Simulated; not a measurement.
A structure of GaS on MoTe2 (MoTe2 trigonal-prismatic (1H); layers strained to one cell) off equilibrium:

```xyz
7
Lattice="3.5036 0.0000 0.0000 -1.7518 3.0342 0.0000 0.0000 0.0000 29.3600" Properties=species:S:1:pos:R:3 pbc="T T T"
Te     1.7518     1.0114     9.0000
Mo     0.0000     2.0228    10.8100
Te     1.7518     1.0114    12.6200
S      0.0000     0.0000    15.7200
Ga     1.7518     1.0114    16.8100
Ga     1.7518     1.0114    19.2700
S      0.0000     0.0000    20.3600
```

Calculation: PBE+D3(BJ) (plane waves to 420 eV, PAW). Scalar-relativistic, without spin–orbit coupling; the runs are not spin-polarised. Its k-point mesh 9×9×1, Fermi–Dirac width 0.01 eV. A dipole correction is on.

Problem. What forces act on the atoms (eV/Å, in the order given)?

Solution. 
```
atom     Fx     Fy      Fz
----  -----  -----  ------
Te1   0.000  0.000  -0.096
Mo2   0.000  0.000   0.047
Te3   0.000  0.000  -0.036
S4    0.000  0.000  -0.350
Ga5   0.000  0.000   0.513
Ga6   0.000  0.000  -0.504
S7    0.000  0.000   0.426
```
